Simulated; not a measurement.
BAs, response to strain

Consider BAs in the zinc blende structure (space group F-43m, No. 216; a = 4.732 Å). Axes: x, y, z lie along the cube axes.

Strains are applied to the cell and any free atomic positions relax; under biaxial strain the out-of-plane vector relaxes too.

All numbers come from LDA, no spin-orbit coupling.

Candidates:
(a) biaxial strain +2.08 %, plane normal [111], relaxed out of plane
(b) biaxial strain −1.67 %, plane normal [111], relaxed out of plane
(c) biaxial strain −2.50 %, plane normal [111], relaxed out of plane
(d) biaxial strain +0.83 %, plane normal [111], relaxed out of plane

Q: Order them by out-of-plane strain, highest first.

A: (c) biaxial strain −2.50 %, plane normal [111], relaxed out of plane (+0.64 %), (b) biaxial strain −1.67 %, plane normal [111], relaxed out of plane (+0.42 %), (d) biaxial strain +0.83 %, plane normal [111], relaxed out of plane (-0.20 %), (a) biaxial strain +2.08 %, plane normal [111], relaxed out of plane (-0.48 %)

Stability against distortions was not tested.
